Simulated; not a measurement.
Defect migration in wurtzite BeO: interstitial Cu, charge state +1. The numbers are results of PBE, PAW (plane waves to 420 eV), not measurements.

72-site cell at the relaxed PBE lattice, the Γ point alone, smearing 0.01 eV, spin-restricted, no finite-size correction. No zero-point or tunnelling terms. The charge state is imposed; whether it is stable for some Fermi level was not computed. Sites that were not tried may lie lower.

Barriers: single points on a 2×2×2 k-point mesh shifted by half a step along c at the bands' geometries.

The step: one Cu atom jumps by itself (a rearrangement that moves the defect's centre by under 1 Å). Atoms about the jump, Cartesian Å from the middle of the jump, before and after:

```csv
atom,x0,y0,z0,x1,y1,z1
Cu1,-0.74,0.00,0.00,0.74,0.00,0.00
O2,0.07,-0.47,1.54,-0.07,-0.47,1.54
O3,0.01,1.22,-1.38,-0.01,1.22,-1.38
Be4,0.10,-0.48,-1.71,-0.10,-0.48,-1.71
Be5,0.05,1.25,1.63,-0.05,1.25,1.63
Be6,1.37,1.93,-0.74,1.40,2.00,-0.78
Be7,-1.40,2.00,-0.78,-1.37,1.93,-0.74
O8,1.41,-1.24,-1.34,1.42,-1.26,-1.38
O9,-1.42,-1.26,-1.38,-1.41,-1.24,-1.34
O10,1.35,1.92,0.95,1.36,1.94,0.95
O11,-1.36,1.94,0.95,-1.35,1.92,0.95
Be12,1.45,-1.26,1.55,1.43,-1.31,1.63
Be13,-1.43,-1.31,1.63,-1.45,-1.26,1.55
Be14,2.70,-0.42,-0.73,2.80,-0.43,-0.78
Be15,-2.80,-0.43,-0.78,-2.70,-0.42,-0.73
O16,2.71,-0.43,0.94,2.72,-0.43,0.95
O17,-2.72,-0.43,0.95,-2.71,-0.43,0.94
O18,2.70,1.14,-1.26,2.73,1.15,-1.27
O19,-2.73,1.15,-1.27,-2.70,1.14,-1.26
Be20,0.00,1.22,-3.06,0.00,1.22,-3.06
```

Q: Where do these atoms stand at the saddle point, and how high is it?

A: 
```json
[
 {"atom": "Cu1", "x": "0.00", "y": "0.17", "z": "-0.02"},
 {"atom": "O2", "x": "0.00", "y": "-0.60", "z": "1.54"},
 {"atom": "O3", "x": "0.00", "y": "1.33", "z": "-1.40"},
 {"atom": "Be4", "x": "0.00", "y": "-0.72", "z": "-1.76"},
 {"atom": "Be5", "x": "0.00", "y": "1.42", "z": "1.67"},
 {"atom": "Be6", "x": "1.39", "y": "1.99", "z": "-0.76"},
 {"atom": "Be7", "x": "-1.39", "y": "1.99", "z": "-0.76"},
 {"atom": "O8", "x": "1.41", "y": "-1.27", "z": "-1.37"},
 {"atom": "O9", "x": "-1.42", "y": "-1.27", "z": "-1.37"},
 {"atom": "O10", "x": "1.36", "y": "1.96", "z": "0.96"},
 {"atom": "O11", "x": "-1.36", "y": "1.96", "z": "0.97"},
 {"atom": "Be12", "x": "1.44", "y": "-1.29", "z": "1.58"},
 {"atom": "Be13", "x": "-1.45", "y": "-1.29", "z": "1.58"},
 {"atom": "Be14", "x": "2.71", "y": "-0.42", "z": "-0.74"},
 {"atom": "Be15", "x": "-2.71", "y": "-0.42", "z": "-0.74"},
 {"atom": "O16", "x": "2.69", "y": "-0.43", "z": "0.94"},
 {"atom": "O17", "x": "-2.70", "y": "-0.43", "z": "0.94"},
 {"atom": "O18", "x": "2.70", "y": "1.15", "z": "-1.26"},
 {"atom": "O19", "x": "-2.71", "y": "1.15", "z": "-1.26"},
 {"atom": "Be20", "x": "0.00", "y": "1.21", "z": "-3.03"}
]
```
It lies 0.15 eV above the start and 0.15 eV above the end. The check of the saddle point's order was inconclusive, and it lies on a symmetry element of the cell, where a band can be held.
